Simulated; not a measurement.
**Convergence series on Al₂O₃ (C2/m, 10 atoms in the cell)**

```cif
data_Al8O12
_chemical_formula_sum 'O12 Al8'
_space_group_name_H-M_alt 'C2/m'
_space_group_IT_number 12
_space_group_name_Hall '-C 2y'
_cell_length_a 11.79500
_cell_length_b 2.91000
_cell_length_c 5.62100
_cell_angle_alpha 90.000
_cell_angle_beta 103.790
_cell_angle_gamma 90.000
loop_
_space_group_symop_operation_xyz
  'x, y, z'
  '-x, -y, -z'
  '-x, y, -z'
  'x, -y, z'
  'x+1/2, y+1/2, z'
  '-x+1/2, -y+1/2, -z'
  '-x+1/2, y+1/2, -z'
  'x+1/2, -y+1/2, z'
loop_
_atom_site_label
_atom_site_type_symbol
_atom_site_symmetry_multiplicity
_atom_site_Wyckoff_symbol
_atom_site_fract_x
_atom_site_fract_y
_atom_site_fract_z
_atom_site_occupancy
O1 O 4 i 0.16268 0.00000 0.12276 1
O2 O 4 i 0.48945 0.00000 0.26127 1
O3 O 4 i 0.17005 0.00000 0.56137 1
Al1 Al 4 i 0.10134 0.00000 0.79440 1
Al2 Al 4 i 0.14765 0.50000 0.31261 1
```
(The calculation used a cell of 10 atoms; values per cell refer to that cell.)

Level of theory: r2SCAN, default PAW files made with PBE (plane waves).

The starting cell comes from a database of published, mostly measured structures (it also holds non-ambient and calculated ones), without a prior relaxation at this level. In the base run, forces exceed 1 eV/Å. The program's pressure includes its estimate of the finite-basis (Pulay) stress. The shifted mesh does not hold Γ, so a gap read on it misses any band edge there.

Held fixed: kpoints.mp_grid.grid = 7 7 4; kpoints.mp_grid.shift = 0.5 0.5 0.5; hamiltonian.xc = r2scan; hamiltonian.pseudopotentials = {kind: paw} (the program's default PAW files); scf.occupations.method = cold; scf.occupations.width = 0.136 eV.

ΔF is the free energy per atom less that of the last row (1000 eV).

The first pressure column holds the program's estimate of the finite-basis (Pulay) stress, which hides part of the cutoff error; the other is without it.

The series runs over basis.ecutwfc = 200 eV; 250 eV; 300 eV; 350 eV; 400 eV; 450 eV; 500 eV; 575 eV; 650 eV; 750 eV; 875 eV; 1000 eV.

Problem. From which setting on does the energy stay within 5 meV/atom of the last one?

Solution. From basis.ecutwfc = 450 eV on; the one before it is off by 8.9 meV/atom.

Problem. From which setting on does the largest force stay within 0.005 eV/Å of the last one?

Solution. From basis.ecutwfc = 400 eV on; the one before it is off by 0.012 eV/Å. The value it settles on is 2.247 eV/Å at this level of theory and with the other settings as held.

```
basis.ecutwfc  ΔF (meV/atom)  pressure (GPa)  largest force (eV/Å)  gap on the mesh (eV)  pressure at a fixed set of plane waves (GPa)  plane waves  iterations
-------------  -------------  --------------  --------------------  --------------------  --------------------------------------------  -----------  ----------
200 eV                3994.9           20.66                 2.294                 4.948                                       -207.51          607           8
250 eV                1060.2            4.83                 2.237                 5.452                                        -79.22          833           7
300 eV                 250.3            0.95                 2.302                 5.530                                        -25.05         1103           8
350 eV                  49.2            1.18                 2.260                 5.576                                         -5.60         1395           8
400 eV                   8.9            1.31                 2.246                 5.591                                          0.10         1685           7
450 eV                   3.7            1.36                 2.246                 5.592                                          1.25         2021           7
500 eV                   3.2            1.35                 2.246                 5.592                                          1.27         2385           7
575 eV                  1.78            1.32                 2.247                 5.592                                          1.20         2927           7
650 eV                  0.82            1.31                 2.247                 5.592                                          1.26         3515           7
750 eV                  0.51            1.31                 2.247                 5.592                                          1.30         4385           7
875 eV                  0.23            1.31                 2.247                 5.592                                          1.29         5483           7
1000 eV                 0.00            1.31                 2.247                 5.592                                          1.30         6751           7
```

The gap is read on the k-point mesh of the run and can differ from the gap over the whole zone at this level.

Keys are those of the program.
